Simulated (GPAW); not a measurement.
## Several settings converged on AgCl (I4mm, 2 atoms in the cell)

```yaml
crystal:
  lattice:
    - [0.00000, 2.76112, 2.76112]
    - [2.76112, 0.00000, 2.76112]
    - [2.76112, 2.76112, 0.00000]
  atoms:
    - { symbol: Ag, position: [0.00905, 0.00905, 0.99095] }
    - { symbol: Cl, position: [0.50000, 0.50000, 0.50000] }
```

Base method: PBE, GPAW PAW datasets PBE (gpaw-data 1.0.1) (plane waves; GPAW 25.7.0).

Base settings: mode = pw; ecut = 600 eV; xc = PBE; kpts = 5 5 5; mesh shift (steps) = 0 0 0; occupations.name = fermi-dirac; occupations.width = 0.02 eV; nbands = -4; convergence.forces = 0.001 eV/Å; convergence.bands = -2.

**The setting conv density**

In this ladder: convergence.forces = default. Moved along: convergence.energy, convergence.eigenstates.

The mesh stays at the base's, so the ladder's end is converged at best in this setting alone.

Only quantities that move along the ladder and can be compared are tabulated.

```csv
convergence.density,pressure (GPa)
0.01 e/electron,2.07
0.001 e/electron,2.38
0.0001 e/electron,2.39
1e-06 e/electron,2.41
1e-07 e/electron,2.41
```

Coarsest convergence.density that holds the pressure within 0.05 GPa of the last step, with all finer ones: 0.001 e/electron; the step before is off by 0.34 GPa.

**The width of Fermi-Dirac smearing**

The mesh stays at the base's, so the ladder's end is converged at best in this setting alone.

Only quantities that move along the ladder and can be compared are tabulated.

| occupations.width | free energy less the last step's (meV/atom) | pressure (GPa) |
|---|---|---|
| 1 eV | -336.91 | 5.33 |
| 0.5 eV | -28.71 | 2.65 |
| 0.2 eV | -1.33 | 2.38 |
| 0.1 eV | 0.00 | 2.38 |

Widest occupations.width that holds the free energy within 5 meV/atom of the last step, with all finer ones: 0.2 eV; the step before is off by 29 meV/atom.

Widest occupations.width that holds the pressure within 0.1 GPa of the last step, with all finer ones: 0.2 eV; the step before is off by 0.27 GPa.

On the base run: the starting cell has typed, rounded lattice constants, without a prior relaxation at this level. Its lattice was rescaled by up to half a per cent. One atom was moved a little off its site on purpose.
